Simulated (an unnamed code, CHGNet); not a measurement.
## MgCl2 (R-3m, No. 166): properties by level of theory

| level (code) | lattice constant a (Å) | lattice parameter c (Å) |
|---|---|---|
| CHGNet 0.3.0 (CHGNet) | 3.708 | 19.068 |
| PBE-D3(BJ) (unnamed code) | 3.624 | 17.617 |
| PBE-D4 (unnamed code) | 3.634 | 17.770 |
| HSE06 (unnamed code) | 3.648 | 20.095 |

Caveats: the relaxation could not lower the start's symmetry, so the cell can be a saddle point above a distorted one (CHGNet 0.3.0, PBE-D3(BJ), PBE-D4, HSE06). The unnamed code's density-functional and Hartree–Fock values are scalar-relativistic unless marked +SOC, with PAW data made under PBE.

Computed values are for the static lattice.

The unnamed code is a quantum-chemistry and plane-wave program.
